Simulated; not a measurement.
Consider TiS$_{2}$ in the CdI2 type structure (space group P-3m1, No. 164; a = 3.4100 Å, c = 5.7407 Å; layered, stacked along the Cartesian z axis). Axes: x lies along a and z along c of the hexagonal cell.

The values are results of r2SCAN+rVV10, no SOC, not measurements.

Before the change:

| Item | Value |
|---|---|
| Gap character | indirect, Γ → L |
| Pressure | 0.00 GPa |
| Smallest direct gap | 0.61 eV |

The change: biaxial strain +4.75 %, plane normal [001], relaxed out of plane (Cartesian); in-plane vectors clamped, the third vector and the atoms free.

Task: Predict the new gap character.

Result: The gap character stays indirect, Γ → L.

Task: Estimate the effect on the pressure.

Result: The pressure (mean of the normal stresses, compression positive) goes from zero to -4.86 GPa.

Task: What happens to the smallest direct gap?

Result: The smallest direct gap decreases by 0.25 eV (0.61 eV → 0.36 eV).

Task: How does this affect the ratio −ε⊥/ε∥?

Result: The ratio −ε⊥/ε∥ is 0.50.

Whether these cells are dynamically stable was not tested. All final runs are without spin polarisation. The zero or small gap of TiS2 can change with the level of theory.
